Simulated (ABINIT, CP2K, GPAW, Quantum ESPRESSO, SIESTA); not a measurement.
One structure in several programs: Al (Fm-3m, 1 atom in the cell)

Self-consistent single point.

```xyz
1
Lattice="0.0000 2.0619 2.0619 2.0619 0.0000 2.0619 2.0619 2.0619 0.0000" Properties=species:S:1:pos:R:3 pbc="T T T"
Al     0.0000     0.0000     0.0000
```

Shared settings, as Quantum ESPRESSO writes them: occupations = smearing; smearing = gauss; degauss = 0.0036749 Ry; K_POINTS = automatic 11 11 11 0 0 0. Potentials and cutoffs stand in the table.

```tsv
code	model	pressure (GPa)	cutoff
SIESTA	LDA PW92, numerical atomic orbitals TZP, PseudoDojo LDA standard norm-conserving potentials (rewritten from UPF to PSML)	-6.68	grid 350 Ry
Quantum ESPRESSO	LDA (PZ), PSlibrary PAW (LDA, 3 valence electrons) pseudopotentials	-6.96	35 Ry
ABINIT	LDA (PW92), norm-conserving pseudopotentials (PseudoDojo nc-sr-04 LDA standard)	-7.08	44 Ry
GPAW	LDA (Perdew-Wang 92), GPAW PAW datasets LDA (gpaw-data 1.0.1)	-6.81	600 eV
CP2K	LDA (Pade form), GPW, DZVP-MOLOPT-SR-GTH basis, GTH-PADE potentials (GTH_POTENTIALS)	-7.39	grid 400 Ry
```

The spread over the programs that give each value: pressure within 0.71 GPa.

SIESTA and CP2K use small atom-centred bases, whose incompleteness enters pressures, forces and empty levels differently from a plane-wave cutoff. The same LDA comes in different parametrisations, which differ slightly.

The starting cell comes from a database of computed structures (which also holds hypothetical and non-ambient phases and stackings), without a prior relaxation at this level. Its lattice was rescaled by a random factor within 2.5 % of one.

Left out of this page: unnamed code (held back from this collection); PySCF, Elk and FLEUR (not drawn, or without a comparable value).
